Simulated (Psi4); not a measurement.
Psi4 1.11, B3LYP/def2-svp: Al(F)(OH)2(py) ([OH][Al]([OH])[F].c1ccncc1), 17 atoms. The geometry is a generated start, not checked to be a minimum at this level.

```yaml
task: energy
method: b3lyp
basis: def2-svp
memory: 3 GB
maxiter: 100
keys_of_the_molecule_block: symmetry c1
scf_type: df (default)
guess: auto, which took SAD (default)
scf_initial_accelerator: adiis (default)
e_convergence: 1e-06 (default)
d_convergence: 1e-06 (default)
dft_radial_points: 75 (default)
dft_spherical_points: 302 (default)
basis_functions: 179
grid_points: 359956
```

```xyz
17

Al     2.0242     0.1851    -0.7927
F      2.7018     1.3030     0.2523
O      2.5656    -1.3803    -0.7099
H      3.2303    -2.0400    -0.5896
O      1.4595     0.8149    -2.2192
H      1.4750     1.2168    -3.0696
C     -2.3338    -0.0196     1.0709
C     -1.6569     1.1775     0.8904
C     -0.3652     1.1399     0.3961
N      0.2411     0.0050     0.0902
C     -0.3939    -1.1415     0.2590
C     -1.6865    -1.2037     0.7510
H     -3.3440    -0.0287     1.4506
H     -2.1259     2.1201     1.1264
H      0.2211     2.0320     0.2307
H      0.1642    -2.0240    -0.0137
H     -2.1766    -2.1566     0.8771
```

One run each on 2 threads. Values of diis_max_vecs tried: 3, 6, 10 (default), 20.

Question: Predict the course of the SCF iterations along this series.

Answer: Fewest SCF iterations, within one of each other: 6 with 9, 10 (default) with 9, 20 with 9. The count rises to 16 at 3. All converge to one solution.

| diis_max_vecs | SCF iterations | end |
|---|---|---|
| 3 | 16 | same solution |
| 6 | 9 | same solution |
| 10 (default) | 9 | same solution |
| 20 | 9 | same solution |
